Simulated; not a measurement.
Here is the system:

```yaml
crystal:
  lattice:
    - [3.99488, 0.00000, 0.00000]
    - [0.00000, 3.99488, 0.00000]
    - [0.00000, 0.00000, 3.99488]
  atoms:
    - { symbol: K, position: [0.50000, 0.50000, 0.50000] }
    - { symbol: Ta, position: [0.00000, 0.00000, 0.00000] }
    - { symbol: O, position: [0.00000, 0.50000, 0.00000] }
    - { symbol: O, position: [0.50000, 0.00000, 0.00000] }
    - { symbol: O, position: [0.00000, 0.00000, 0.50000] }
```

Space group of this cell: Pm-3m, cubic perovskite. The cell is taken as given; by r2SCAN its mean pressure is -0.7 GPa.

All values below come from r2SCAN (plane waves, PAW).

The current runs along the normal of the first two printed vectors; no spin-orbit coupling. Scaled by the factor s: all lengths (ions clamped). Meshes 8×8×8 and 8×8 across the current in all rows.

```json
[
 {"s": "0.98", "mean pressure (GPa)": "13.5", "band gap (eV)": "?"},
 {"s": "1.00", "mean pressure (GPa)": "-0.7", "band gap (eV)": "2.62"},
 {"s": "1.02", "mean pressure (GPa)": "-11.4", "band gap (eV)": "2.46"}
]
```

Task: Take the slope of the band gap against ln s from the two given rows, extrapolate to s = 0.98, and say what the run there gives.

Result: Slope = (2.46 − 2.62) / ln 1.02 = -8.08 eV. The line gives 2.62 + (-8.08) × ln 0.98 = 2.78 eV. The run gives 2.77 eV, 0.01 eV under the line.
